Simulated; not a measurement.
Input and output of a self-consistent single point for MgTl (P4mm, 2 atoms in the cell) (unnamed code).

Level of theory: LDA (PW92), default PAW files made with PBE (plane waves; the unnamed code).

The change in words: lattice scaled by 0.98; kpoints.mp_grid.grid: 9 9 9 → 12 12 12. Reference geometry:
```yaml
crystal:
  lattice:
    - [3.61961, 0.00000, 0.00000]
    - [0.00000, 3.61961, 0.00000]
    - [0.00000, 0.00000, 3.61961]
  atoms:
    - { symbol: Mg, position: [0.00000, 0.00000, 0.01381] }
    - { symbol: Tl, position: [0.50000, 0.50000, 0.50000] }
```

Reference input (self-consistent single point, DFT, LDA (PW92), plane waves, default PAW files made with PBE): basis.ecutwfc = 420 eV; kpoints.mp_grid.grid = 9 9 9; hamiltonian.xc = lda; hamiltonian.pseudopotentials = {kind: paw} (the program's default PAW files); scf.occupations.method = gaussian; scf.occupations.width = 0.1 eV. This run's input differs from it in these lines:

Unnamed-code input:
```diff
@@ -3,5 +3,5 @@
   lattice:
-    - [3.61961100, 0.00000000, 0.00000000]
-    - [0.00000000, 3.61961100, 0.00000000]
-    - [0.00000000, 0.00000000, 3.61961100]
+    - [3.54721900, 0.00000000, 0.00000000]
+    - [0.00000000, 3.54721900, 0.00000000]
+    - [0.00000000, 0.00000000, 3.54721900]
   atoms:
@@ -12,3 +12,3 @@
 kpoints:
-  mp_grid: { grid: [9, 9, 9] }
+  mp_grid: { grid: [12, 12, 12] }
 hamiltonian:
```

Output (repeated stretches shortened):

```
SCF iter   1: F=—  HF=-13048.423068 eV  |F-HF|=—  |Δ(HF+E_count)|=         —  Δρ=6.45e-3  dr2=1.35e-2  ethr=1.77e-3  ⟨swp⟩=5.3  Hψ=15515  notcnv=0
all-band conjugate gradients solve this SCF's bands
preconditioner: auto → none
SCF iter   2: F=—  HF=-13048.415072 eV  |F-HF|=—  |Δ(HF+E_count)|=   8.00e-3  Δρ=2.90e-3  dr2=4.07e-3  ethr=5.87e-5  ⟨swp⟩=2.0  Hψ=6123  notcnv=0  defer=22
SCF iter   3: F=—  HF=-13048.413193 eV  |F-HF|=—  |Δ(HF+E_count)|=   1.88e-3  Δρ=4.14e-4  dr2=6.05e-5  ethr=1.77e-5  ⟨swp⟩=2.0  Hψ=5158  notcnv=0  defer=22
SCF iter   4: F=—  HF=-13048.413178 eV  |F-HF|=—  |Δ(HF+E_count)|=   1.52e-5  Δρ=1.38e-4  dr2=8.59e-6  ethr=2.63e-7  ⟨swp⟩=2.0  Hψ=5247  notcnv=0  defer=22
SCF iter   5: F=—  HF=-13048.413175 eV  |F-HF|=—  |Δ(HF+E_count)|=   2.75e-6  Δρ=3.15e-5  dr2=3.69e-7  ethr=3.73e-8  ⟨swp⟩=2.0  Hψ=4525  notcnv=0  defer=22
SCF iter   6: F=-13048.413175 eV  HF=-13048.413176 eV  |F-HF|=4.18e-8  |Δ(HF+E_count)|=   2.15e-7  Δρ=7.53e-6  dr2=5.03e-8  ethr=4.35e-10  ⟨swp⟩=7.2  Hψ=14024  notcnv=0
SCF 1 converged in 6 iterations: F = -13048.413175 eV  dr2 = 5.03e-8
Free energy (F): -13048.413175 eV
Internal energy: -13048.410396 eV  (E = F + TS)
E sigma→0 (E₀):  -13048.411786 eV
Entropy (-TS):   -0.002779 eV (-1.390 meV/atom)
Fermi energy:    9.981196 eV
--- Forces (eV/Å), atoms counted from 1 ---
  atom   1  Mg    -0.00000000     0.00000000    -0.09699642
  atom   2  Tl    -0.00000000     0.00000000     0.09701673
--- Stress (GPa, compression-positive) ---
        0.914731       0.000000       0.000000
        0.000000       0.914731       0.000000
       -0.000000       0.000000       0.874701
  P = ⅓ Tr σ = 0.9014 GPa (9.014 kbar)
  The stress holds the Pulay correction. Without it, at fixed plane waves, as pw.x and ABINIT print it: P = 0.8734 GPa
```

The run converged in 6 iterations. Against the reference run the free energy falls by 2.3 meV/atom, the pressure goes from -1.95 to 0.90 GPa and the largest force goes from 0.077 to 0.097 eV/Å. The lattice and the k-mesh changed together, and in this metal the mesh can shift the energy by as much as this small difference, so it is not the energy of compression alone.

The starting cell comes from a database of computed structures (which also holds hypothetical and non-ambient phases and stackings), without a prior relaxation at this level. Its lattice was rescaled by up to half a per cent. One atom was moved a little off its site on purpose. For this run, on top of that: lattice scaled by 0.98. The unnamed code's pressure includes its estimate of the finite-basis (Pulay) stress.
